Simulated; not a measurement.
## InSb: biaxial strain +1.50 %, plane normal [001], relaxed out of plane

The reference is InSb in the zinc blende structure (space group F-43m, No. 216; a = 6.4497 Å). Axes: x, y, z lie along the cube axes.

Now apply this change: biaxial strain +1.50 %, plane normal [001], relaxed out of plane (Cartesian); in-plane vectors clamped, the third vector and the atoms free.

Computed with LDA, no spin-orbit coupling. Γ-centred 13×13×13 mesh, Fermi–Dirac width 0.05 eV.

```csv
quantity,base,changed,shift
volume per atom,33.54 Å³,33.97 Å³,+0.43 Å³
space group,F-43m (No. 216),I-4m2 (No. 119),–
shortest interatomic distance,2.793 Å,2.805 Å,+0.0126 Å
energy relative to the base (free energy F),0 meV/atom,+2.8 meV/atom,+2.8 meV/atom
out-of-plane strain (rough),–,-1.68 %,–
```

Spin-orbit coupling, missing from the scalar runs, can matter with Sb. No phonon test of stability was made. All final runs are without spin polarisation. LDA without spin-orbit coupling gives unstrained InSb no gap, whereas the real crystal is a narrow-gap semiconductor.
